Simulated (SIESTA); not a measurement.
SIESTA run on ZrCrF6 (Fm-3m, 8 atoms in the cell): self-consistent single point.

Method of the run: GGA PBEsol with spin-orbit coupling, numerical atomic orbitals TZP, PseudoDojo PBEsol fully relativistic norm-conserving potentials (rewritten from UPF to PSML) run with SIESTA 5.4.2.

```
CELL_PARAMETERS angstrom
      0.00000     4.11266     4.11266
      4.11266     0.00000     4.11266
      4.11266     4.11266     0.00000
ATOMIC_POSITIONS crystal
  Zr 0.50000 0.50000 0.50000
  Cr 0.00000 0.00000 0.00000
  F  0.74565 0.25435 0.74565
  F  0.25435 0.74565 0.25435
  F  0.74565 0.25435 0.25435
  F  0.25435 0.74565 0.74565
  F  0.74565 0.74565 0.25435
  F  0.25435 0.25435 0.74565
```
Moments meant for the start (each program seeds them in its own way; μB, in the order of the atoms Zr Cr F F F F F F): 0.0 3.0 0.0 0.0 0.0 0.0 0.0 0.0.

Reference input (self-consistent single point, DFT, GGA PBEsol, numerical atomic orbitals TZP, PseudoDojo PBEsol standard norm-conserving potentials (rewritten from UPF to PSML)): XC.functional = GGA; XC.authors = PBEsol; potentials = PseudoDojo PBEsol standard; PAO.BasisSize = TZP; PAO.EnergyShift = 0.01 Ry; MeshCutoff = 300 Ry; kgrid.MonkhorstPack = 5 5 5; OccupationFunction = FD; ElectronicTemperature = 0.1 eV; Spin = polarized; DM.InitSpin = [1 +0.00, 2 +3.00, 3 +0.00, 4 +0.00, 5 +0.00, 6 +0.00, 7 +0.00, 8 +0.00]; MaxSCFIterations = 150. This run's input differs from it in these lines:

```diff
@@ -1,2 +1,2 @@
-# files in the folder: Zr.psml Cr.psml F.psml (PseudoDojo PBEsol standard)
+# files in the folder: Zr.psml Cr.psml F.psml (PseudoDojo PBEsol fully relativistic)
 SystemName  ZrCrF6
@@ -41,12 +41,12 @@
 ElectronicTemperature        0.1 eV
-Spin                         polarized
+Spin                         spin-orbit
 %block DM.InitSpin
-  1 +0.00
-  2 +3.00
-  3 +0.00
-  4 +0.00
-  5 +0.00
-  6 +0.00
-  7 +0.00
-  8 +0.00
+  1 0.00 0.00 0.00
+  2 3.00 0.00 0.00
+  3 0.00 0.00 0.00
+  4 0.00 0.00 0.00
+  5 0.00 0.00 0.00
+  6 0.00 0.00 0.00
+  7 0.00 0.00 0.00
+  8 0.00 0.00 0.00
 %endblock DM.InitSpin
```

The program printed (abridged):

```
        iscf     Eharris(eV)        E_KS(eV)     FreeEng(eV)     dDmax    Ef(eV) dHmax(eV)
   scf:    1    -7441.396479    -7682.993290    -7683.350644  0.749864 -0.463860 68.726335
     spin moment: {S} , |S| = {   -0.00000   -0.00000    0.39770 }     0.39770
   scf:    2    -7801.923488    -7807.174226    -7807.301263  0.463440 -2.960540 11.928398
     spin moment: {S} , |S| = {   -0.00000   -0.00000    3.98612 }     3.98612
   scf:    3    -7810.118672    -7808.698576    -7808.820887  0.016802 -2.941590  9.716152
     spin moment: {S} , |S| = {   -0.00000   -0.00000    3.99367 }     3.99367
   [... lines left out ...]
     spin moment: {S} , |S| = {   -0.00000   -0.00000    3.99890 }     3.99890
   scf:   13    -7811.470950    -7811.470946    -7811.577832  0.000055 -3.783988  0.001894
     spin moment: {S} , |S| = {   -0.00000   -0.00000    3.99890 }     3.99890
   scf:   14    -7811.470940    -7811.470944    -7811.577832  0.000016 -3.784265  0.000117
     spin moment: {S} , |S| = {   -0.00000   -0.00000    3.99890 }     3.99890
   scf:   15    -7811.470944    -7811.470944    -7811.577832  0.000002 -3.784283  0.000147
     spin moment: {S} , |S| = {   -0.00000   -0.00000    3.99890 }     3.99890
SCF Convergence by DM+H criterion
max |DM_out - DM_in|         :     0.0000019137
max |H_out - H_in|      (eV) :     0.0001465511
SCF cycle converged after 15 iterations

Using DM_out to compute the final energy and forces

siesta: E_KS(eV) =            -7811.4709

siesta: E_KS - E_eggbox =     -7811.4709

siesta: Atomic forces (eV/Ang):
     1    0.000000    0.000000    0.000000
     2    0.000000    0.000000    0.000000
     3   -0.000125    0.031370   -0.000125
     4    0.000125   -0.031371    0.000125
     5   -0.031371    0.000125    0.000125
     6    0.031370   -0.000125   -0.000125
     7   -0.000124   -0.000124    0.030111
     8    0.000124    0.000124   -0.030111
   Tot    0.000000    0.000000    0.000000
   Max    0.031371
   Res    0.015478    sqrt( Sum f_i^2 / 3N )
   Max    0.031371    constrained

   [... lines left out ...]
siesta: FreeEng =     -7811.577832
siesta: Cell volume =        139.122530 Ang**3
siesta:         -53.02804994        -54.46844065  kBar
   [... lines left out ...]
     5    -0.219544    7.219544    0.001799   -0.000000   -0.000000    0.001799  F
     6    -0.219544    7.219544    0.001799   -0.000000   -0.000000    0.001799  F
     7    -0.219543    7.219543    0.001816    0.000000    0.000000    0.001816  F
     8    -0.219543    7.219543    0.001816    0.000000    0.000000    0.001816  F
 Total    -0.000000                3.998901   -0.000001   -0.000001    3.998901
```

The run converged in 15 iterations. Against the reference run the pressure hardly changes (-5.31 to -5.30 GPa), the largest force hardly changes (0.028 to 0.031 eV/Å) and the size of the net moment stays at 0.50 μB/atom.

The starting cell comes from a database of computed structures (which also holds hypothetical and non-ambient phases and stackings), without a prior relaxation at this level. Its lattice was rescaled by a random factor within 2.5 % of one. With one magnetic atom in the cell only a parallel order is possible. Values carry the incompleteness of an atom-centred basis. With a pressure of about -5 GPa the cell is away from its equilibrium volume at this level.

Cost on one core of a shared machine: roughly 2 min.
